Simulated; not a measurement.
Results of G0W0@HSE06 (plane waves, hard PAW, contour deformation) for SnSe (Fm-3m, No. 225; start mp-2693; another space group than a measured phase of this formula).

The same calculation (at the PBEsol cell, 26.104 Å³/atom) with different numerical settings; throughout: response cutoff 100 eV, empty bands 218:

```json
[
 {"run": "1", "k mesh": "4×4×4", "quasiparticle gap on the mesh (eV)": "0.857", "quasiparticle gap at Γ (eV)": "7.475", "rough time": "4 core-min"},
 {"run": "2", "k mesh": "6×6×6", "quasiparticle gap on the mesh (eV)": "0.770", "quasiparticle gap at Γ (eV)": "7.482", "rough time": "20 core-min"},
 {"run": "3", "k mesh": "8×8×8", "quasiparticle gap on the mesh (eV)": "0.720", "quasiparticle gap at Γ (eV)": "7.468", "rough time": "40 core-min"}
]
```

In the column quasiparticle gap on the mesh (eV) the first row differs from the last by +0.137 and the next to last by +0.050.

The last row is no converged limit: the gap on the mesh still falls as the mesh gets denser, and other settings stay fixed. On all three meshes this gap is the direct one at L. Near L the bands of rock-salt SnSe can be inverted and come closer between the mesh points, so it is not to be read as the crystal's fundamental gap.

Spin–orbit coupling is not included.

Note: filled d or f shells below the valence bands can shift G0W0 gaps through exchange with them, which wasn't tested here. Note: GW on a hybrid start was not checked against another program.

A start named mp-… is a Materials Project structure, which can be a computed phase never made.
